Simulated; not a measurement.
Start of a relaxation of (Mg,Ti)O alloy cell MgTi7O8 (rock salt start), prepared with a machine-learned potential:

```
CELL_PARAMETERS angstrom
      0.00000     4.28846     4.28846
      4.28846     0.00000     4.28846
      4.28846     4.28846     0.00000
ATOMIC_POSITIONS crystal
  Ti 0.00000 0.00000 0.00000
  Ti 0.00000 0.00000 0.50000
  Ti 0.00000 0.50000 0.00000
  Ti 0.00000 0.50000 0.50000
  Mg 0.50000 0.00000 0.00000
  Ti 0.50000 0.00000 0.50000
  Ti 0.50000 0.50000 0.00000
  Ti 0.50000 0.50000 0.50000
  O  0.26101 0.23899 0.23899
  O  0.26101 0.23899 0.76101
  O  0.26101 0.76101 0.23899
  O  0.25000 0.75000 0.75000
  O  0.75000 0.25000 0.25000
  O  0.73899 0.23899 0.76101
  O  0.73899 0.76101 0.23899
  O  0.73899 0.76101 0.76101
```

Calculation: PBE (plane waves to 420 eV, PAW). Scalar-relativistic, without spin–orbit coupling; the runs are not spin-polarised. Its k-point mesh 5×5×5, Fermi–Dirac width 0.05 eV.

Held fixed: nothing of the cell; free forces relaxed under 0.03 eV/Å.

Question: What does it relax into, and how much energy is released?

Answer: The energy falls by 0.018 eV, and the end has space group Fm-3m, which the start had and the run cannot lower.

```
CELL_PARAMETERS angstrom
      0.00000     4.27542     4.27542
      4.27542     0.00000     4.27542
      4.27542     4.27542     0.00000
ATOMIC_POSITIONS crystal
  Ti 0.00000 0.00000 0.00000
  Ti 0.00000 0.00000 0.50000
  Ti 0.00000 0.50000 0.00000
  Ti 0.00000 0.50000 0.50000
  Mg 0.50000 0.00000 0.00000
  Ti 0.50000 0.00000 0.50000
  Ti 0.50000 0.50000 0.00000
  Ti 0.50000 0.50000 0.50000
  O  0.26266 0.23734 0.23734
  O  0.26266 0.23734 0.76266
  O  0.26266 0.76266 0.23734
  O  0.25000 0.75000 0.75000
  O  0.75000 0.25000 0.25000
  O  0.73734 0.23734 0.76266
  O  0.73734 0.76266 0.23734
  O  0.73734 0.76266 0.76266
```
